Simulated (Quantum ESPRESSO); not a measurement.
Output of a Quantum ESPRESSO run (abridged):

```
     Message from routine setup:
     using ibrav=0 with symmetry is DISCOURAGED, use correct ibrav instead
     G-vector sticks info
     --------------------
     sticks:   dense  smooth     PW     G-vecs:    dense   smooth      PW
     Sum         641     321    117                20709     7247    1513

     bravais-lattice index     =            0
     lattice parameter (alat)  =       5.1756  a.u.
     unit-cell volume          =     214.3123 (a.u.)^3
     number of atoms/cell      =            2
     number of atomic types    =            2
     number of electrons       =        28.00
     number of Kohn-Sham states=           18
     kinetic-energy cutoff     =      40.0000  Ry
     charge density cutoff     =     320.0000  Ry
     scf convergence threshold =      1.0E-11
     mixing beta               =       0.4000
     number of iterations used =            8  plain     mixing
     Exchange-correlation= SLA  PW   PSX  PSC
                           (   1   4  10   8   0   0   0)

     crystal axes: (cart. coord. in units of alat)
               a(1) = (   0.577203  -0.816601   0.000000 )
               a(2) = (   0.577203   0.816601   0.000000 )
               a(3) = (   0.000000   0.000000   1.639777 )

     reciprocal axes: (cart. coord. in units 2 pi/alat)
               b(1) = (  0.866246 -0.612294  0.000000 )
               b(2) = (  0.866246  0.612294 -0.000000 )
               b(3) = ( -0.000000  0.000000  0.609839 )

     ./mo_pbesol_v1.uspp.F.UPF
     Pseudo is Ultrasoft + core correction, Zval = 14.0
     Using radial grid of  889 points,  6 beta functions with:
     Q(r) pseudized with  6 coefficients,  rinner =    1.000   1.000   1.000
                                                       1.000   1.000

     ./w_pbesol_v1.2.uspp.F.UPF
     Pseudo is Ultrasoft + core correction, Zval = 14.0
     Using radial grid of  923 points,  8 beta functions with:
     Q(r) pseudized with  6 coefficients,  rinner =    1.350   1.350   1.350
                                                       1.350   1.350   1.350
                                                       1.350

     atomic species   valence    mass     pseudopotential
     Mo               14.00    95.95000     Mo( 1.00)
     W                14.00   183.84000     W ( 1.00)

      8 Sym. Ops., with inversion, found

   Cartesian axes

     site n.     atom                  positions (alat units)
         1        Mo     tau(   1) = (   0.0000000   0.0000000   0.0000000  )
         2        W      tau(   2) = (   0.5772032   0.0000000   0.8198883  )

     number of k points=   196  Gaussian smearing, width (Ry)=  0.0073

     Number of k-points >= 100: set verbosity='high' to print them.

     Dense  grid:    20709 G-vectors     FFT dimensions: (  30,  30,  50)

     Smooth grid:     7247 G-vectors     FFT dimensions: (  24,  24,  36)

     Initial potential from superposition of free atoms

     starting charge      27.8987, renormalised to      28.0000

     negative rho (up, down):  5.927E-02 0.000E+00

     Self-consistent Calculation

     iteration #  1     ecut=    40.00 Ry     beta= 0.40
     Davidson diagonalization with overlap
     ethr =  1.00E-02,  avg # of iterations =  2.0

     Threshold (ethr) on eigenvalues was too large:
     Diagonalizing with lowered threshold

     Davidson diagonalization with overlap
     ethr =  4.14E-04,  avg # of iterations =  1.6

     negative rho (up, down):  5.997E-02 0.000E+00

     total energy              =    -298.36393720 Ry
     estimated scf accuracy    <       0.12347229 Ry

     iteration #  2     ecut=    40.00 Ry     beta= 0.40
     Davidson diagonalization with overlap
     ethr =  4.41E-04,  avg # of iterations =  2.3

     negative rho (up, down):  6.062E-02 0.000E+00

     total energy              =    -298.35851979 Ry
     estimated scf accuracy    <       0.10566410 Ry

     iteration #  3     ecut=    40.00 Ry     beta= 0.40
     Davidson diagonalization with overlap
     ethr =  3.77E-04,  avg # of iterations =  2.1

     negative rho (up, down):  6.154E-02 0.000E+00

     total energy              =    -298.37514001 Ry
     estimated scf accuracy    <       0.03854214 Ry

   [... 8 blocks of this kind left out ...]

     iteration # 12     ecut=    40.00 Ry     beta= 0.40
     Davidson diagonalization with overlap
     ethr =  6.33E-12,  avg # of iterations =  1.9

     negative rho (up, down):  6.231E-02 0.000E+00

     total energy              =    -298.37936589 Ry
     estimated scf accuracy    <          5.3E-11 Ry

     iteration # 13     ecut=    40.00 Ry     beta= 0.40
     Davidson diagonalization with overlap
     ethr =  1.89E-13,  avg # of iterations =  4.8

     negative rho (up, down):  6.231E-02 0.000E+00

     End of self-consistent calculation

     Number of k-points >= 100: set verbosity='high' to print the bands.

     the Fermi energy is    21.6396 ev

!    total energy              =    -298.37936589 Ry
     estimated scf accuracy    <          9.2E-12 Ry
     smearing contrib. (-TS)   =      -0.00048637 Ry
     internal energy E=F+TS    =    -298.37887953 Ry

     The total energy is F=E-TS. E is the sum of the following terms:
     one-electron contribution =     -33.29675873 Ry
     hartree contribution      =      33.52093583 Ry
     xc contribution           =     -60.21773389 Ry
     ewald contribution        =    -238.38532274 Ry

     convergence has been achieved in  13 iterations

     negative rho (up, down):  6.231E-02 0.000E+00

     Forces acting on atoms (cartesian axes, Ry/au):

     atom    1 type  1   force =     0.00000000    0.00000000    0.00000000
     atom    2 type  2   force =     0.00000000    0.00000000    0.00000000

     Total force =     0.000000     Total SCF correction =     0.000000

     negative rho (up, down):  6.231E-02 0.000E+00
          total   stress  (Ry/bohr**3)                   (kbar)     P=      -84.97
  -0.00054412   0.00000000   0.00000000          -80.04        0.00        0.00
   0.00000000  -0.00052309   0.00000000            0.00      -76.95        0.00
   0.00000000   0.00000000  -0.00066553            0.00        0.00      -97.90

   JOB DONE.
```

Problem. What input produced this log?

Solution. Other spellings and defaults could give the same log, and not every line can be read from it. The input that was run (DFT, PBEsol, plane waves, GBRV 1.5 ultrasoft (PBESOL) pseudopotentials):

```fortran
&CONTROL
   calculation = 'scf'
   prefix = 'mow'
   outdir = './tmp'
   pseudo_dir = './'
   tprnfor = .true.
   tstress = .true.
/
&SYSTEM
   ibrav = 0
   nat = 2
   ntyp = 2
   ecutwfc = 40
   ecutrho = 320
   occupations = 'smearing'
   smearing = 'gauss'
   degauss = 0.0073499
/
&ELECTRONS
   conv_thr = 1.0e-11
   mixing_beta = 0.4
/
ATOMIC_SPECIES
Mo    95.9500  mo_pbesol_v1.uspp.F.UPF
W    183.8400  w_pbesol_v1.2.uspp.F.UPF
ATOMIC_POSITIONS {crystal}
Mo    0.000000000    0.000000000    0.000000000
W     0.500000000    0.500000000    0.500000000
K_POINTS {automatic}
13 13 7  1 1 1
CELL_PARAMETERS {angstrom}
   1.580864000    -2.236534000     0.000000000
   1.580864000     2.236534000     0.000000000
   0.000000000     0.000000000     4.491077000
```

The starting cell comes from a database of computed structures (which also holds hypothetical and non-ambient phases and stackings), without a prior relaxation at this level. Its lattice was rescaled by a random factor within 2.5 % of one. Spin polarisation is off. With a pressure of about -8 GPa the cell is away from its equilibrium volume at this level.
